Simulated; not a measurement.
ZrSi2: element substitutions

Start from ZrSi$_{2}$ (space group Cmcm, No. 63; a = 3.675 Å, b = 14.567 Å, c = 3.656 Å).

Each row replaces one element on all its sites; cell and atoms are relaxed.

Levels (PAW): PBEsol (420 eV, scalar-relativistic without spin-orbit coupling); r2SCAN (500 eV, without spin-orbit coupling).

Pressures by level, all at the geometries relaxed with PBEsol:

```
case      PBEsol   r2SCAN
-------  -------  -------
base     0.0 GPa  3.1 GPa
Si → C   0.0 GPa      ___
Si → Ag  0.0 GPa      ___
Zr → Mo  0.0 GPa      ___
```

Question: What belongs in the blanks?

Answer: 
- Si → C, r2SCAN: 7.0 GPa
- Si → Ag, r2SCAN: 3.9 GPa
- Zr → Mo, r2SCAN: 1.3 GPa

Single points use the geometry relaxed with PBEsol. Their cutoffs differ, which shifts pressures a little. Stability against distortions was not tested. As relaxed here, ZrC2, ZrAg2 and MoSi2 are hypothetical phases, not in the database extracts checked. All final runs are without spin polarisation. ZrAg2 and MoSi2 changed shape or symmetry markedly on relaxing and may have left the parent's structure type. ZrAg2 has a high density of states at the Fermi level and may be magnetic at this level.
